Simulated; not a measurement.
**Si (diamond structure), cut as truncated octahedron centred on an atom, 927 atoms under the ending, 3.31 nm across, dimers on {100} faces, H-ended**

All values below come from PBE, support functions at accuracy medium on the grid of 420 eV (PAW).

Basis: localised support functions (accuracy medium) on a full density matrix. k-points: zone centre alone; occupations: fixed; spin polarisation not allowed. Spin-orbit coupling is left out.

Levels round the gap, from the highest filled one. The participation number counts the atoms that a level spreads over, the last column its weight on the ending and the atoms that carry it.

```tsv
level	E (eV)	participation number	weight
filled, level 1997	-0.06	533	0.14
filled, level 1998	-0.06	533	0.14
filled, level 1999	-0.01	563	0.17
filled, level 2000	-0.01	546	0.17
filled, level 2001	-0.01	566	0.17
filled, level 2002	0.00	465	0.10
filled, level 2003	0.00	476	0.10
filled, level 2004	0.00	467	0.10
empty, level 2005	1.32	474	0.11
empty, level 2006	1.32	477	0.11
empty, level 2007	1.32	471	0.11
empty, level 2008	1.32	451	0.09
empty, level 2009	1.33	468	0.10
empty, level 2010	1.33	453	0.09
empty, level 2011	1.50	609	0.15
empty, level 2012	1.50	624	0.15
```
